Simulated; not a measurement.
CaF2: point defects

Take an 18-atom supercell of CaF2 in the fluorite structure (space group Fm-3m, No. 225; a = 5.439 Å) at its relaxed geometry as the base.

One neutral defect a cell, atoms relaxed at fixed cell.

Calculations: r2SCAN, PAW, 500 eV (no spin-orbit coupling).

```json
[
 {"change": "perfect supercell", "pressure": "0.0 GPa", "gap of the supercell": "8.03 eV", "largest displacement of a host atom from its site in the perfect cell": "–"},
 {"change": "Sc on a Ca site (arrangement A)", "pressure": "-1.5 GPa", "gap of the supercell": "0.48 eV", "largest displacement of a host atom from its site in the perfect cell": "0.05 Å"},
 {"change": "O on a F site, symmetric start (arrangement A)", "pressure": "0.9 GPa", "gap of the supercell": "1.73 eV", "largest displacement of a host atom from its site in the perfect cell": "0.05 Å"},
 {"change": "O on a F site (arrangement B)", "pressure": "0.8 GPa", "gap of the supercell": "1.84 eV", "largest displacement of a host atom from its site in the perfect cell": "0.10 Å"},
 {"change": "Sc on a Ca site (arrangement B)", "pressure": "-1.5 GPa", "gap of the supercell": "0.48 eV", "largest displacement of a host atom from its site in the perfect cell": "0.05 Å"}
]
```

Other magnetic orders, which the real material may have, were not ruled out. The cell is small, so the values are those of an ordered compound at a high defect concentration; dilute-limit values will differ. Defects with a symmetric start kept the site's symmetry and may sit on a saddle; the others started slightly shaken.
